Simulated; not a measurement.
Consider a 64-atom cell of Zn(O,S) started in the wurtzite structure, site fractions O 0.625, S 0.375, short-range order -0.11 among the nearest mixed sites (0 is random, a negative value favours unlike neighbours), space group P1 at the end. Its start:

```xyz
64
Lattice="7.0008 -0.0001 0.0019 -0.0002 12.1103 -0.0020 0.0031 -0.0019 11.3365" Properties=species:S:1:pos:R:3 pbc="T T T"
Zn    -0.2002     2.1968    -0.2934
Zn    -0.1819     2.1149     5.5485
Zn     3.6850     2.2517     0.0901
Zn     3.6676     2.1525     5.8342
Zn     1.7790     4.9908    -0.3331
Zn     1.7747     4.7680     5.8575
Zn    -0.0063     7.7640    -0.0866
Zn    -0.1634     7.9204     5.6349
Zn     5.2310     5.0598    -0.2335
Zn     5.2027     5.0752     5.7505
Zn     3.5157     8.0419    -0.2934
Zn     3.7053     8.1551     5.8200
Zn     1.9856    10.9229     0.0986
Zn     1.9202    10.9780     5.8423
Zn     5.0312    11.2428    -0.2050
Zn     5.0700    11.2742     5.7837
Zn     1.9179     0.8846     2.5728
Zn     1.9659     0.9127     8.3525
Zn     5.0558     1.1249     3.0428
Zn     5.0303     0.9281     8.5804
Zn     3.4993     3.8197     3.0893
Zn     3.5397     3.9930     8.4850
Zn     1.5918     7.1331     2.7190
Zn     1.9715     6.9376     8.5121
Zn     0.0098     4.0523     3.1487
Zn    -0.0204     4.3191     8.4728
Zn     5.4068     7.2129     2.9884
Zn     5.0616     6.9351     8.5534
Zn     3.3314    10.1775     3.1089
Zn     3.5111    10.0351     8.4714
Zn     7.1459     9.9867     2.5538
Zn     6.9872    10.3772     8.3300
S     -0.0407     2.0041     2.0753
S     -0.0350     2.0414     7.8717
O      3.5204     2.0415     2.1401
O      3.5423     2.0672     7.8282
S      1.7891     4.9556     2.0218
O      1.8311     4.9936     7.8845
O     -0.0208     8.0480     1.9924
S      0.0023     8.0510     7.9181
S      5.2164     5.0700     2.1413
O      5.1775     5.0565     7.8037
S      3.5294     8.1490     2.0435
O      3.5372     8.0730     7.8608
O      1.8150    11.0338     2.1135
O      1.8667    11.0742     7.8233
S      5.1847    11.1468     2.1154
O      5.1200    11.1587     7.8141
S      1.8155     1.0330     4.9500
S      1.8380     1.0429    10.6818
O      5.1692     1.0704     5.0730
O      5.1480     1.1087    10.5735
O      3.5480     4.0229     5.1499
O      3.5541     4.0674    10.5088
S      1.8410     6.9541     5.0492
O      1.8088     6.9745    10.5360
O     -0.0601     4.0962     5.1870
O     -0.0378     4.1655    10.4729
O      5.1817     6.9885     5.0513
O      5.2153     6.9931    10.5609
O      3.5601    10.0680     5.1564
O      3.5265    10.0127    10.4810
S      6.9504    10.1277     4.9432
S      6.9938    10.0422    10.6472
```

The mixing enthalpy is taken against the end members in the wurtzite type (which need not be the stable form of ZnS), relaxed in the same cell and mesh.

The numbers are results of PBE (plane waves to 420 eV, PAW), not measurements. Scalar-relativistic, without spin–orbit coupling; PBE gaps are too small against experiment. Its k-point mesh 3×2×2, Fermi–Dirac width 0.01 eV.

| end member | weight | volume per atom (Å³) | PBE gap (eV) |
|---|---|---|---|
| ZnO | 0.625 | 12.33 | 0.74 |
| ZnS | 0.375 | 20.17 | 2.08 |

**Question.** Predict the alloy's volume, bond lengths, mixing enthalpy and gap.

**Answer.** 
| Property | Result |
|---|---|
| volume per atom | 14.89 Å³ |
| O–Zn bonds (within 1.22 times the sum of covalent radii) | 2.039 Å on average, from 1.972 to 2.119 (80) |
| S–Zn bonds (within 1.22 times the sum of covalent radii) | 2.313 Å on average, from 2.261 to 2.380 (48) |
| mixing enthalpy per site of the mixed sublattice | 150 meV |
| departure of the mean lattice parameter from Vegard's line | -0.2 % |
| PBE gap over the mesh and listed points off it | 0.43 eV |
| gap bowing from this cell (PBE) | 3.5 eV |
